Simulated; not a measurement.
# A computed series for KNiF3: element substitutions

Take KNiF3 in the cubic perovskite structure (space group Pm-3m, No. 221; a = 4.001 Å; ferromagnetic) as the base.

Each row replaces one element on all its sites; cell and atoms are relaxed.

Level of theory: PBEsol, PAW, 420 eV (spin-orbit coupling left out).

| change | magnetic state | volume per atom |
|---|---|---|
| base | ferromagnetic | 12.81 Å³ |
| K → Li | ferromagnetic | 11.97 Å³ |
| F → N | ferromagnetic | 11.87 Å³ |
| F → Br | weakly magnetic (sensitive to the mesh) | ___ |

Problem. Some entries are withheld; estimate them.

Solution. 
- F → Br, volume per atom: 24.35 Å³

Stability against distortions was not tested. As relaxed here, LiNiF3, KNiN3 and KNiBr3 are hypothetical phases, made by substitution in the cubic cell. No Hubbard U is applied and the magnetic state is the run's own (LiNiF3 ferromagnetic; KNiF3 ferromagnetic; KNiBr3 weakly magnetic); small cells can't hold the antiferromagnetic order that many such compounds have, so gaps, moments and volumes can be off. Octahedral Ni2+ normally has two unpaired electrons, but the KNiBr3 run kept only about 0.14 μB per cell; this may not be its lowest state, and the volume given belongs to this low-moment state. Many cubic perovskites are stable only at high temperature; tilts and polar distortions were not tested.
